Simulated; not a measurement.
Na2S: response to strain

Start from Na2S in the anti-fluorite structure (space group Fm-3m, No. 225; a = 6.568 Å). Axes: x, y, z lie along the cube axes.

Strains are applied to the cell and any free atomic positions relax; under biaxial strain the out-of-plane vector relaxes too.

All numbers come from an electronic-structure code, PBE, PAW, cutoff 420 eV, scalar-relativistic without spin-orbit coupling.

Notes on the quantities. energy relative to the base: free energy F.

```json
[
 {"biaxial strain, plane normal [111], relaxed out of plane (%)": "0", "energy relative to the base (meV/atom)": "0.0"},
 {"biaxial strain, plane normal [111], relaxed out of plane (%)": "0.42", "energy relative to the base (meV/atom)": "0.1"},
 {"biaxial strain, plane normal [111], relaxed out of plane (%)": "0.83", "energy relative to the base (meV/atom)": "0.6"},
 {"biaxial strain, plane normal [111], relaxed out of plane (%)": "1.25", "energy relative to the base (meV/atom)": "?"},
 {"biaxial strain, plane normal [111], relaxed out of plane (%)": "1.67", "energy relative to the base (meV/atom)": "2.3"},
 {"biaxial strain, plane normal [111], relaxed out of plane (%)": "2.08", "energy relative to the base (meV/atom)": "3.5"},
 {"biaxial strain, plane normal [111], relaxed out of plane (%)": "2.5", "energy relative to the base (meV/atom)": "4.9"}
]
```

Fit ΔE = Aε² + Bε³ (ε in %) to the rows shown and predict the withheld row.

Least squares on the printed values gives A = 0.908 and B = -0.049 meV/atom (largest residual 0.1 meV/atom); this predicts 1.3 meV/atom, and the run gives 1.3 meV/atom, in agreement.

Stability against distortions was not tested.
